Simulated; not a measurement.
**Al2Cu (I4/mcm, No. 140, 6 atoms in the cell; start mp-998): cohesive energy by level of theory**

No measured value is used here.

```tsv
level (code)	value (eV/atom)	cell (Å³/atom)
LDA	4.38	14.04
PBE	3.63	14.91
PBE-D3(BJ)	4.04	14.26
r²SCAN	3.85	14.40
PBE0	3.47	14.70
```

Free atoms are spin-polarised, in the lowest state found; at levels without +SOC their spin–orbit coupling is left out.  LDA, PBE, PBE-D3(BJ), r²SCAN, PBE0: the relaxation could not lower the start's symmetry, so the cell can be a saddle point above a distorted one. PBE0: the run has no spin polarisation, so it can have missed a magnetic state. Each level is taken at its own relaxed cell. Cutoffs and k meshes differ between the levels. The program's density-functional and Hartree–Fock values are scalar-relativistic unless marked +SOC, with PAW data made under PBE.

A start named mp-… is a Materials Project structure, which need not be a measured phase.

The program is a first-principles code.
